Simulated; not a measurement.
## Effect of Si → V on Si

Take Si (space group Ia-3, No. 206; a = 6.6586 Å) as the base.

Modification: full substitution Si → V, then cell and atoms are relaxed.

Level of theory: Kohn–Sham DFT with the PBE functional, run with PAW and 420 eV plane waves, no spin-orbit coupling. Settings: 11×11×11 k-points, 0.05 eV Fermi–Dirac smearing, for the changed cell.

| quantity | base | changed | shift |
|---|---|---|---|
| volume per atom | 18.45 Å³ | 15.51 Å³ | -2.947 Å³ |
| density | 2.53 g/cm³ | 5.46 g/cm³ | +2.93 g/cm³ |
| space group | Ia-3 (No. 206) | Ia-3d (No. 230) | – |
| shortest interatomic distance | 2.341 Å | 2.222 Å | -0.119 Å |
| band gap | zero | zero | – |

No phonon test of stability was made. As relaxed here, V is a hypothetical phase, not in the database extracts checked. Seeded moments were not kept for Si → V. All final runs are without spin polarisation. This is not the structure that Si has at room temperature and ambient pressure. A zero or small gap of Si can be the functional's error rather than a property of the material.
